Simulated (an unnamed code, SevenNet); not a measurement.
For HgF (I4/mmm, No. 139; cell taken from a computed entry), the machine-learned potential SevenNet-l3i5 (trained on PBE and PBE+U data) gives:

- equilibrium lattice constant a: 3.818 Å
- c axis length: 11.057 Å

**Question.** What does r²SCAN+rVV10 in the unnamed code (PAW) give for the same quantities?

**Answer.** 
- lattice constant a: 3.594 Å (shrinks by 5.9 %)
- lattice parameter c: 11.013 Å (decreases by 0.4 %)

Changes are worked out from the printed values.

Unless a cell is named, each level is at its own relaxed cell (SevenNet-l3i5 20.14, r²SCAN+rVV10 17.78 Å³/atom).

Levels without +SOC leave out spin–orbit coupling, which shifts energies and cells of such heavy elements.

Caveats: the relaxation could not lower the start's symmetry, so the cell can be a saddle point above a distorted one (SevenNet-l3i5). The unnamed code's density-functional and Hartree–Fock values are scalar-relativistic unless marked +SOC, with PAW data made under PBE.

The unnamed code is a quantum-chemistry and plane-wave program.
